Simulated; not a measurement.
A working input for CuGaSe2 (I-42d, 8 atoms in the cell) (DFT, PBE, plane waves, PAW files):

Input:
```yaml
# CuGaSe2
crystal:
  lattice:
    - [-2.84651400, 2.84651400, 5.59154800]
    - [2.84651400, -2.84651400, 5.59154800]
    - [2.84651400, 2.84651400, -5.59154800]
  atoms:
    - { symbol: Ga, position_ang: [0.00000000, 0.00000000, 5.59154800] }
    - { symbol: Ga, position_ang: [2.84651400, 0.00000000, 2.79577400] }
    - { symbol: Cu, position_ang: [0.00000000, 0.00000000, 0.00000000] }
    - { symbol: Cu, position_ang: [-0.00000000, 2.84651400, 2.79577400] }
    - { symbol: Se, position_ang: [1.42325700, 1.42325700, 6.98943500] }
    - { symbol: Se, position_ang: [1.42325700, -1.42325700, 4.19366100] }
    - { symbol: Se, position_ang: [1.42325700, 1.42325700, 1.39788700] }
    - { symbol: Se, position_ang: [-1.42325700, 1.42325700, 4.19366100] }
kpoints:
  mp_grid: { grid: [4, 4, 4] }
hamiltonian:
  xc: pbe
  pseudopotentials: { paw: { folder: ./paw }, kind: paw }
scf:
  occupations: { method: fermi_dirac, width: 0.05 }
output:
  forces: true
  eigenvalues: true
  stress: true
```

The run converged in 12 iterations: free energy E − TS (on the zero of these files) -42696.5664 eV; pressure 0.15 GPa; largest force (vector length) 0.284 eV/Å. Each of these slips is then made, one at a time:

(1) The atoms keep their fractional coordinates, so every `position_ang` is scaled up by the same factor as the lattice (those lines aren't repeated here):
```diff
-    - [-2.84651400, 2.84651400, 5.59154800]
-    - [2.84651400, -2.84651400, 5.59154800]
-    - [2.84651400, 2.84651400, -5.59154800]
+    - [-5.37913200, 5.37913200, 10.56649400]
+    - [5.37913200, -5.37913200, 10.56649400]
+    - [5.37913200, 5.37913200, -10.56649400]
```

(2)
```diff
+  max_iter: 40
+  convergence: { dr2_threshold: 1.0e-22 eV }
```

How does each altered input end?


(1) Cell lengths and atomic positions in the wrong unit (bohr against Å), which stretches the whole crystal. The run converged in 20 iterations without an error; against the sound input the free energy rises by 2.89 eV/atom, the pressure goes from 0.15 to -0.85 GPa and the largest force goes from 0.284 to 0.064 eV/Å.

(2) A threshold far tighter than needed, beside a limit on iterations. The run converged in 31 iterations, and against the sound input the free energy hardly moves (within 1 meV/atom), the pressure stays at 0.15 GPa and the largest force stays at 0.284 eV/Å. It cost iterations: the sound input took 12.

The starting cell has typed, rounded lattice constants, without a prior relaxation at this level. Its lattice was rescaled by a random factor within 2.5 % of one. Spin polarisation is off. The program's pressure includes its estimate of the finite-basis (Pulay) stress. A gap is left out here, as mesh or smearing make it unsure.

Left out of this page: 3 runs of the series outside the window shown, repeating another row's setting, or not comparable; 1 run of the series stopped by limits of time or memory.
